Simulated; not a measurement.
**Antifluorite Li2S**

The numbers are results of PBEsol (PAW), not measurements.

Settings: plane-wave cutoff 520 eV, 10×10×10 k mesh, Fermi–Dirac smearing 0.01 eV, scalar-relativistic PAW data made under PBE.

Cell: measured lattice: a = b = c = 5.7098 Å, α = β = γ = 90.00°.

```json
{
  "band_gap": "3.22 eV (indirect)",
  "smallest_direct_gap_on_the_k_points_sampled": "4.07 eV"
}
```

Note: cell and atoms aren't relaxed at this level (pressure -1.2 GPa).
